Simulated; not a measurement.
The reference is GaP in the zinc blende structure (space group F-43m, No. 216; a = 5.5060 Å). Axes: x, y, z lie along the cube axes.

Level of theory: PBE (plane waves to 420 eV, PAW, spin-orbit coupling left out).

Base values:

| Property | Value |
|---|---|
| Valley order | Γ 1.58 eV; L along ⟨111⟩ 1.58 eV; a point along ⟨100⟩, about 1.0 Å⁻¹ from Γ 1.64 eV |

The change: biaxial strain −1.00 %, plane normal [001], relaxed out of plane (Cartesian); in-plane vectors clamped, the third vector and the atoms free.

Predict the new valley order.

The valley order (the lowest conduction-band minima on the path, energy above the VBM, named in the base's zone) changes from Γ 1.58 eV; L along ⟨111⟩ 1.58 eV; a point along ⟨100⟩, about 1.0 Å⁻¹ from Γ 1.64 eV to a point along [010], about 1.0 Å⁻¹ from Γ 1.54 eV; L along [111] 1.58 eV; Γ 1.64 eV; a point along [001], about 1.0 Å⁻¹ from Γ 1.70 eV.

What does the calculation give for the out-of-plane strain after the change?

The out-of-plane strain is +0.84 %.

Estimate the effect on the in-plane stress.

The mean in-plane stress (compression positive) amounts to +1.4 GPa.

Whether these cells are dynamically stable was not tested.

The program is a quantum-chemistry and plane-wave code.
